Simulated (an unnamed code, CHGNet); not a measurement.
# CaF2 (fluorite), {111} plane, cut in the gap of 0.80 Å between Ca and F layers, slip along 1/2<110>

One fault in a tilted periodic cell of 18 layers (19.091 Å high, held); atoms relax along the normal alone, which with the held height raises the peaks somewhat. Slip vector 3.897 Å long. Levels: PBE (unnamed code, plane waves, PAW) and the machine-learned potential CHGNet 0.3.0.

Spin-orbit coupling is left out.

```csv
fraction of slip,CHGNet γ (mJ/m²),PBE γ (mJ/m²)
0.000,0,0
0.083,191,?
0.167,701,?
0.250,1290,1430
0.333,1760,1920
0.417,2030,2210
0.500,2130,2310
0.583,2030,2210
0.667,1760,1920
0.750,1290,1430
0.833,701,?
0.917,191,?
```

Question: Complete the blanks.

Answer: 
- 0.083, PBE γ (mJ/m²): 214
- 0.167, PBE γ (mJ/m²): 785
- 0.833, PBE γ (mJ/m²): 785
- 0.917, PBE γ (mJ/m²): 214

At the PBE peak CHGNet gives 92 % of the PBE energy.
